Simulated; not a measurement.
The parent structure is AlN in the zinc blende structure (space group F-43m, No. 216).

```yaml
crystal:
  lattice:
    - [0.00000, 2.20161, 2.20161]
    - [2.20161, 0.00000, 2.20161]
    - [2.20161, 2.20161, 0.00000]
  atoms:
    - { symbol: N, position: [0.75000, 0.75000, 0.75000] }
    - { symbol: Al, position: [0.00000, 0.00000, 0.00000] }
```

The other end (x = 1) is GaN in the zinc blende structure (space group F-43m, No. 216): 11.76 Å³/atom, gap 1.54 eV; this end may not be an ambient phase.

Level of theory: PBE, spin-orbit coupling left out.

Before the change:

The band gap is 3.31 eV.

Perturbation: a fraction x = 0.25 of the Al sites is given to Ga, ordered in a cell of 8 atoms (starting symmetry Pmm2) and fully relaxed.

Tabulated Pauling electronegativity and covalent radius: Al 1.61, 1.21 Å; Ga 1.81, 1.22 Å.

Starting cell:

```xyz
8
Lattice="0.0000 -2.2202 -2.2202 -4.4404 0.0000 0.0000 0.0000 4.4404 -4.4404" Properties=species:S:1:pos:R:3 pbc="T T T"
N     -1.1101    -1.1101    -1.1101
N     -3.3303     3.3303    -3.3303
N     -1.1101     1.1101    -3.3303
N     -3.3303     1.1101    -1.1101
Al     0.0000     0.0000     0.0000
Al    -2.2202     2.2202    -4.4404
Al     0.0000     2.2202    -2.2202
Ga    -2.2202     0.0000    -2.2202
```

Question: How does this affect the band gap?

Answer: The band gap decreases by 0.16 eV (3.31 eV → 3.15 eV).

These are small ordered cells, not random alloys; other orderings at the same x differ. Whether these cells are dynamically stable was not tested. This is not the structure that AlN has at room temperature and ambient pressure. This is not the structure that GaN has at room temperature and ambient pressure.
